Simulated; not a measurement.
The reference is CrI₃ in the BiI3 type structure (space group R-3, No. 148; a = 6.818 Å, c = 19.476 Å (hexagonal axes); ferromagnetic; layered, stacked along the Cartesian z axis).

Calculations: PBE-D3(BJ), PAW, 420 eV (spin-orbit coupling left out), earlier PAW set.

Before the change:

The largest site moment is 2.92 μB, the magnetic state is ferromagnetic and the band gap is 1.09 eV.

It is then changed as follows: a free-standing slab of 2 layers (16 atoms, 8 a layer) is cut normal to the stacking axis, with 15 Å of vacuum and the in-plane cell relaxed.

Task: What happens to the gap character?

Result: The gap turns from indirect in the bulk to direct in the slab, at K–Γ (60 % along).

Task: Predict the new largest site moment.

Result: The largest site moment stays essentially unchanged (2.92 μB against 2.93 μB).

Task: What happens to the magnetic state?

Result: The slab keeps the ferromagnetic order it was started in. This does not settle whether antiparallel layers would lie lower in energy.

Task: How does this affect the band gap?

Result: The band gap grows by 0.108 eV (1.09 eV → 1.19 eV).

Other magnetic orders, which the real material may have, were not ruled out. With I present, leaving out spin-orbit coupling can change the band edges. Whether these cells are dynamically stable was not tested. Labels are those of the standard path for the cell's own space group.
